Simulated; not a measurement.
AlSb (zinc blende), cell Al32Sb32, begun in the crystal structure [in the run: it stayed crystalline; mean temperature 944 K (target 1000 K)]; MD at a mean temperature of 944 K and a mean pressure of 0.1 GPa, 7.2 ps sampled (in preparation the cell's shape was held), k-points: Γ only, no spin polarisation or spin-orbit coupling.

Prepared at the same level. On the run's last frame a denser k-mesh moved the forces by 0.033 eV/Å rms, the static pressure by -0.18 GPa and the free energy by -71 meV/atom, which is about how far such values are converged. Warnings of the run: stress scf threshold loose, symmetry auto disabled.

**Question.** Estimate the first peak of g(Al-Al); coordination of Al (bonds up to Al-Sb 3.86 Å) that PBE returns for this input.

**Answer.** 
The first peak of g(Al-Al) is 4.43 Å, height 5.3 and the coordination of Al (bonds up to Al-Sb 3.86 Å) is 4.00 (4-fold 100 %).
